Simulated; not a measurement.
Wurtzite CdSe under load (space group P6_3mc; hypothetical at this pressure, where real CdSe takes the rock-salt structure), PBEsol with spin-orbit coupling, rigid bands run with an electronic-structure code. Condition of this run: hydrostatic pressure 10 GPa (the target of the relaxation). Band gap 0.68 eV, N_c = 5.31e17 cm⁻³ and N_v = 1.17e19 cm⁻³ at 300 K, conductivity masses along y (a = (4.10, 0.00, 0.00) Å; b = (-2.05, 3.55, 0.00) Å; c = (0.00, 0.00, 6.74) Å) of 0.0843 mₑ (electrons) and 0.573 mₑ (holes). Take k_BT = 0.02585 eV.

Q: A film of it is 5 nm thick, with its normal along the direction named. Estimate the confinement energies in an infinite well.

A: ħ²π²/(2m t²) = 0.376 eV·nm²/(m/mₑ × t²) gives 178 meV for electrons and 26.2 meV for holes, so the gap would widen to about 0.88 eV. Finite barriers and nonparabolic bands lower this, and with several valleys or bands the heaviest mass along the normal sets the lowest level, not this average.

Q: What built-in voltage has an abrupt junction with N_A = 1e16 and N_D = 1e17 cm⁻³, all dopants ionised?

A: V_bi = E_g/e − (k_BT/e) ln(N_c N_v/(N_A N_D)) = 0.68 − 0.02585 × 8.73 = 0.45 V, for the computed gap.

Q: Find the intrinsic carrier density and the intrinsic Fermi level.

A: n_i = √(N_c N_v) exp(−E_g/2k_BT) = 2.49e18 × exp(−13.15) = 4.8e12 cm⁻³. The level lies (k_BT/2) ln(N_v/N_c) = 40 meV from mid-gap (positive towards the conduction band). Each 0.1 eV added to the gap lowers n_i by a factor of 6.9.

Rigid bands with the computed gap, which PBEsol puts well too low for CdSe, so that the real n_i of this phase would be orders of magnitude lower and the built-in voltage higher; masses take one relaxation time for all states.
